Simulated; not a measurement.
**Several settings converged on the (001) slab of MnO (cut from a parent of space group no. 225; 8 atoms in the cell)**

```xyz
8
Lattice="3.1239 0.0000 0.0000 -3.1239 3.1239 0.0000 0.0000 0.0000 20.6267" Properties=species:S:1:pos:R:3 pbc="T T T"
Mn     0.0000     0.0000     9.2089
Mn     1.5619     1.5619     7.0000
Mn     0.0000     0.0000    13.6267
Mn     1.5619     1.5619    11.4178
O      1.5619     1.5619     9.2089
O      0.0000     0.0000     7.0000
O      1.5619     1.5619    13.6267
O      0.0000     0.0000    11.4178
```
Moments meant for the start (each program seeds them in its own way; μB, in the order of the atoms Mn Mn Mn Mn O O O O): 4.0 4.0 4.0 4.0 0.0 0.0 0.0 0.0.

Base method: PBE+U (plane waves, PAW).

Base settings: basis.ecutwfc = 420 eV; kpoints.mp_grid.grid = 5 5 1; hamiltonian.xc = pbe; hamiltonian.pseudopotentials = {kind: paw} (the program's default PAW files); hamiltonian.hubbard.sites = [{species: Mn, l: d, u_eff: 3.9}] eV; magnetization.spin_polarized = true; scf.occupations.method = fermi_dirac; scf.occupations.width = 0.01 eV.

The count of work is k-points × plane waves × bands × iterations; it is no time. Core times come from one kind of shared machine, to one figure; runs under 30 s give none.

**The vacuum**

The mesh stays at the base's, so the ladder's end is converged at best in this setting alone.

Only quantities that move along the ladder and can be compared are tabulated.

These are the values that this program gave, and no reference: magnets with a U can end in a higher state.

| vacuum between outermost atoms (Å) | free energy less the last step's (meV/atom) | largest difference of a force vector from the last step's (eV/Å) | count of work / last |
|---|---|---|---|
| 3.0 | -30.85 | 0.319 | 0.26 |
| 4.0 | -4.87 | 0.095 | 0.38 |
| 5.0 | -0.39 | 0.043 | 0.37 |
| 6.0 | 0.26 | 0.007 | 0.45 |
| 7.0 | 0.17 | 0.003 | 0.46 |
| 8.0 | 0.10 | 0.001 | 0.43 |
| 10.0 | 0.06 | 0.000 | 0.49 |
| 12.0 | 0.06 | 0.000 | 0.55 |
| 14.0 | 0.02 | 0.000 | 0.60 |
| 17.0 | 0.01 | 0.000 | 0.70 |
| 20.0 | 0.03 | 0.000 | 0.84 |
| 25.0 | 0.05 | 0.000 | 0.86 |
| 30.0 | 0.00 | 0.000 | 1.0 |

Smallest vacuum between outermost atoms (Å) that holds the free energy within 1 meV/atom of the last step, with all finer ones: 5.0, at 0.37 of the last step's count of work; the step before is off by 4.9 meV/atom.

Smallest vacuum between outermost atoms (Å) that holds the forces within 0.02 eV/Å of the last step, with all finer ones: 6.0; the step before is off by 0.043 eV/Å.

**The k-point mesh**

Only quantities that move along the ladder and can be compared are tabulated.

These are the values that this program gave, and no reference: magnets with a U can end in a higher state.

| kpoints.mp_grid.grid | free energy less the last step's (meV/atom) | largest difference of a force vector from the last step's (eV/Å) | count of work / last | core time / last (rough) |
|---|---|---|---|---|
| 3 3 1 | 19.35 | 0.025 | 0.021 | – |
| 4 4 1 | 4.32 | 0.023 | 0.050 | – |
| 5 5 1 | 1.11 | 0.004 | 0.041 | – |
| 6 6 1 | 0.29 | 0.013 | 0.078 | – |
| 7 7 1 | 0.08 | 0.001 | 0.069 | – |
| 8 8 1 | 0.01 | 0.008 | 0.11 | – |
| 9 9 1 | 0.02 | 0.000 | 0.10 | – |
| 11 11 1 | 0.01 | 0.001 | 0.14 | 0.1 |
| 13 13 1 | 0.01 | 0.001 | 0.19 | 0.2 |
| 15 15 1 | -0.01 | 0.001 | 0.25 | 0.2 |
| 17 17 1 | -0.01 | 0.001 | 0.31 | 0.3 |
| 20 20 1 | 0.00 | 0.001 | 0.45 | 0.4 |
| 24 24 1 | 0.00 | 0.000 | 0.62 | 0.5 |
| 28 28 1 | 0.00 | 0.000 | 1.0 | 1 |

Coarsest kpoints.mp_grid.grid that holds the forces within 0.01 eV/Å of the last step, with all finer ones: 7 7 1, at 0.069 of the last step's count of work; the step before is off by 0.013 eV/Å.

Coarsest kpoints.mp_grid.grid that holds the free energy within 1 meV/atom of the last step, with all finer ones: 6 6 1, at 0.078 of the last step's count of work; the step before is off by 1.1 meV/atom.

**The plane-wave cutoff**

The mesh stays at the base's, so the ladder's end is converged at best in this setting alone.

Only quantities that move along the ladder and can be compared are tabulated.

These are the values that this program gave, and no reference: magnets with a U can end in a higher state.

| basis.ecutwfc | free energy less the last step's (meV/atom) | largest difference of a force vector from the last step's (eV/Å) | count of work / last |
|---|---|---|---|
| 210 eV | 5350.67 | 0.517 | 0.11 |
| 250 eV | 1581.42 | 0.074 | 0.16 |
| 295 eV | 349.83 | 0.053 | 0.21 |
| 355 eV | 44.14 | 0.006 | 0.27 |
| 420 eV | 6.17 | 0.000 | 0.35 |
| 505 eV | 1.97 | 0.000 | 0.46 |
| 630 eV | 0.73 | 0.000 | 0.64 |
| 840 eV | 0.00 | 0.000 | 1.0 |

Coarsest basis.ecutwfc that holds the free energy within 5 meV/atom of the last step, with all finer ones: 505 eV; the step before is off by 6.2 meV/atom.

Coarsest basis.ecutwfc that holds the forces within 0.01 eV/Å of the last step, with all finer ones: 355 eV, at 0.27 of the last step's count of work; the step before is off by 0.053 eV/Å.

On the base run: the starting cell has typed, rounded lattice constants, without a prior relaxation at this level. The slab is cut from that crystal, and its faces are unrelaxed. Its lattice was rescaled by up to half a per cent. The magnetic order is the one reached from the typed start; others were not searched systematically. With U or open f shells several self-consistent states can exist. The program warned that, by what it read of turns of the moments, another magnetic order lies lower.

Left out of this page: 1 run of the series with a known weakness of the program.

Keys are those of the program.
